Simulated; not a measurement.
## TiO2 under a change: pressure 7.5 GPa

Base system: TiO₂ (space group P2_1/c, No. 14; a = 4.7803 Å, b = 4.8614 Å, c = 5.0022 Å, α = 90.00°, β = 100.06°, γ = 90.00°).

It is then changed as follows: cell and atoms relaxed at a pressure of 7.5 GPa.

Calculations: plane-wave PAW DFT at the PBEsol level (unnamed code 420 eV), without spin-orbit coupling. Γ-centred 6×6×6 mesh, Fermi–Dirac width 0.05 eV.

| quantity | base | changed | shift |
|---|---|---|---|
| volume per atom | 9.54 Å³ | 9.20 Å³ | -0.34 Å³ |
| density | 4.63 g/cm³ | 4.81 g/cm³ | +0.172 g/cm³ |
| shortest interatomic distance | 1.866 Å | 1.866 Å | 0.000 Å |
| enthalpy H = E + PV relative to the base's energy | – | +0.44 eV/atom | – |
| band gap (an upper bound: an edge found on the path is not a true extremum; the base alone) | 2.25 eV | 2.16 eV | -0.09 eV |

Cost of the whole job for the changed cell (relaxation, final SCF and bands): about 5 core-minutes (a rough figure).

Load acts through the strain it causes; cell and atoms are relaxed under it. No phonon test of stability was made. No other phases were tried under pressure. The final runs are not spin-polarised. This is not the structure that TiO2 has at room temperature and ambient pressure.
